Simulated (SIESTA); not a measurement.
```
MoPbO3
1.0
    4.26881     0.00000     0.00000
    0.00000     4.26881     0.00000
    0.00000     0.00000     4.26881
Mo Pb O
1 1 3
Direct
  0.50000   0.50000   0.50000
  0.00000   0.00000   0.00000
  0.50000   0.50000   0.00000
  0.00000   0.50000   0.50000
  0.50000   0.00000   0.50000
```
Moments meant for the start (each program seeds them in its own way; μB, in the order of the atoms Mo Pb O O O): 2.0 0.0 0.0 0.0 0.0.

Method: GGA PBEsol+U, numerical atomic orbitals DZP, PseudoDojo PBEsol standard norm-conserving potentials (rewritten from UPF to PSML) in SIESTA.

The set-up and first iterations of a SIESTA log for MoPbO₃ (Pm-3m, 5 atoms in the cell):

```
reinit: Reading from file input.fdf

reinit: System Name: MoPbO3
reinit: System Label: MoPbO3

NOTE on units for spin output:
{S} is the spin magnetic moment, in units of the Bohr magneton,
assuming a g-factor for the electron spin of exactly 2.
The spin magnetic moment is then numerically equal to the charge inbalance,
in units of electrons, between the spin-up and -down channels.

coor:   Atomic-coordinates input format  =     Cartesian coordinates
coor:                                          (in Angstroms)

siesta: Atomic coordinates (Bohr) and species
siesta:      4.03344   4.03344   4.03344  1        1
siesta:      0.00000   0.00000   0.00000  2        2
siesta:      4.03344   4.03344   0.00000  3        3
siesta:      0.00000   4.03344   4.03344  3        4
siesta:      4.03344   0.00000   4.03344  3        5

siesta: System type = bulk

initatomlists: Number of atoms, orbitals, and projectors:      5    76    83

   [... lines left out ...]
diag: Memory factor                                 =  1.0000

superc: Internal auxiliary supercell:     5 x     5 x     5  =     125
superc: Number of atoms, orbitals, and projectors:    625   9500  10375

                        Single-point calculation

superc: Internal auxiliary supercell:     5 x     5 x     5  =     125
superc: Number of atoms, orbitals, and projectors:    625   9500  10375

outcell: Unit cell vectors (Ang):
        4.268806    0.000000    0.000000
        0.000000    4.268806    0.000000
        0.000000    0.000000    4.268806

outcell: Cell vector modules (Ang)   :    4.268806    4.268806    4.268806
outcell: Cell angles (23,13,12) (deg):     90.0000     90.0000     90.0000
outcell: Cell volume (Ang**3)        :     77.7892
new_DM -- step:     1
Initializing Density Matrix...

Attempting to read DM from file... Failed...
DM filled with atomic data (user-defined):

InitMesh: MESH = 54 x 54 x 54 = 157464
InitMesh: Mesh cutoff (required, used) =   400.000   442.259 Ry
hubbard_term: recalculating local occupations    1
hubbard_term: maximum change in local occup.    0.693827
hubbard_term: recalculating Hamiltonian

stepf: Methfessel-Paxton step function
       Using Hermite-Gauss polynomials of order  0
hubbard_term: recalculating local occupations    1
hubbard_term: maximum change in local occup.    0.385809
hubbard_term: recalculating Hamiltonian
        iscf     Eharris(eV)        E_KS(eV)     FreeEng(eV)     dDmax    Ef(eV) dHmax(eV)
   scf:    1    -5083.066380    -5126.559015    -5126.629979  0.622134 -2.747163 20.897469
     spin moment: {S} , |S| = {        0.0        0.0    1.37390 }     1.37390
   scf:    2    -5153.324973    -5141.800387    -5141.845968  0.128482 -3.273339 11.027985
     spin moment: {S} , |S| = {        0.0        0.0    1.94570 }     1.94570
   scf:    3    -5152.598342    -5149.553035    -5149.597336  0.130227 -3.965263  2.461491
     spin moment: {S} , |S| = {        0.0        0.0    1.99987 }     1.99987
   scf:    4    -5149.791288    -5149.773728    -5149.819676  0.038139 -4.081798  1.691506
     spin moment: {S} , |S| = {        0.0        0.0    1.99992 }     1.99992
   scf:    5    -5149.593786    -5149.700400    -5149.748505  0.047434 -4.153241  1.369152
     spin moment: {S} , |S| = {        0.0        0.0    1.99984 }     1.99984
   scf:    6    -5149.214640    -5149.717946    -5149.768744  0.066093 -4.322927  1.317613
     spin moment: {S} , |S| = {        0.0        0.0    2.00000 }     2.00000
   scf:    7    -5149.770516    -5149.805026    -5149.854619  0.031066 -4.313584  0.329237
     spin moment: {S} , |S| = {        0.0        0.0    2.00000 }     2.00000
hubbard_term: recalculating local occupations    2
hubbard_term: maximum change in local occup.    0.332421
hubbard_term: recalculating Hamiltonian
   [... lines left out ...]
```

Question: Will this run converge, and how will it end?

Answer: The run converged in 31 iterations. Convergence of the loop says nothing yet on basis, mesh or lower states. It ends on: free energy E − TS -5150.2848 eV; Fermi level (on the code's own zero) -4.87 eV; pressure -20.04 GPa; size of the cell's spin moment 2.00 μB; site moments (μB, in the program's spheres or projections) Mo 2.46, Pb -0.07, O -0.13, O -0.13, O -0.13; Hubbard energy 3.835 eV. The log goes on:

```
hubbard_term: recalculating Hamiltonian
   scf:   22    -5150.234880    -5150.234662    -5150.284659  0.001501 -4.867804  0.010802
   [... lines left out ...]
     spin moment: {S} , |S| = {        0.0        0.0    2.00000 }     2.00000
hubbard_term: recalculating local occupations   23
hubbard_term: maximum change in local occup.    0.000876
   scf:   30    -5150.231939    -5150.231939    -5150.281998  0.000056 -4.869282  0.000478
     spin moment: {S} , |S| = {        0.0        0.0    2.00000 }     2.00000
hubbard_term: recalculating local occupations   24
hubbard_term: maximum change in local occup.    0.000877
   scf:   31    -5150.231940    -5150.231940    -5150.281999  0.000004 -4.869277  0.000401
     spin moment: {S} , |S| = {        0.0        0.0    2.00000 }     2.00000
SCF Convergence by DM+H criterion
max |DM_out - DM_in|         :     0.0000042348
max |H_out - H_in|      (eV) :     0.0004014090
DFT+U population converged by dTol_pop criteria:
max |pop(DFT+U)_i - pop(DFT+U)_j|:     0.0008773036
SCF cycle converged after 31 iterations

Using DM_out to compute the final energy and forces
hubbard_term: recalculating local occupations   25
hubbard_term: maximum change in local occup.    0.000877
hubbard_term: recalculating Hamiltonian and forces

siesta: E_KS(eV) =            -5150.2347

siesta: E_KS - E_eggbox =     -5150.2347

siesta: Atomic forces (eV/Ang):
     1    0.000000   -0.000000   -0.000000
     2    0.000000    0.000000   -0.000000
     3   -0.000000    0.000000    0.000000
     4   -0.000000    0.000000    0.000000
     5    0.000000   -0.000000    0.000000
   Tot    0.000000    0.000000   -0.000000
   Max    0.000000
   Res    0.000000    sqrt( Sum f_i^2 / 3N )
   Max    0.000000    constrained

   [... lines left out ...]
siesta: FreeEng =     -5150.284755
siesta: Cell volume =         77.789191 Ang**3
siesta:        -200.42868763       -200.42868763  kBar
   [... lines left out ...]
   5  3.329   0.899   0.006   0.799   0.892   0.892  -0.024  -0.071  -0.071
              0.002   0.002   0.001   0.001   0.002

mulliken: Qtot =       22.000

Mulliken Atomic Populations:
Atom #   charge [q] valence [e]      Sz [e]  Species
     1     0.831691   13.168309    2.459822  Mo
     2     0.755101   13.244899   -0.071890  Pb
     3    -0.528931    6.528931   -0.129311  O
     4    -0.528931    6.528931   -0.129311  O
     5    -0.528931    6.528931   -0.129311  O
 Total     0.000000                2.000000
```

For comparison: a first run was changed to give this one (lattice scaled by 1.015), and from it to this one the free energy rises by 77.6 meV/atom, the pressure goes from -16.18 to -20.04 GPa and the size of the net moment stays at 0.40 μB/atom.

The starting cell comes from a database of computed structures (which also holds hypothetical and non-ambient phases and stackings), without a prior relaxation at this level. Its lattice was rescaled by a random factor within 2.5 % of one. For this run, on top of that: lattice scaled by 1.015. With one magnetic atom in the cell only a parallel order is possible. With U or open f shells several self-consistent states can exist. Values carry the incompleteness of an atom-centred basis.

The run was DFT, GGA PBEsol+U, numerical atomic orbitals DZP, PseudoDojo PBEsol standard norm-conserving potentials (rewritten from UPF to PSML). Main settings of its input:

- XC.functional = GGA
- XC.authors = PBEsol
- DFTU.proj = Mo 4d, U = 4.38 eV, J = 0
- potentials = PseudoDojo PBEsol standard
- PAO.BasisSize = DZP
- PAO.EnergyShift = 0.005 Ry
- MeshCutoff = 400 Ry
- kgrid.MonkhorstPack = 6 6 6
- OccupationFunction = MP
- OccupationMPOrder = 0
- ElectronicTemperature = 2320.9 K
- Spin = polarized
- DM.InitSpin = [1 +2.00, 2 +0.00, 3 +0.00, 4 +0.00, 5 +0.00]
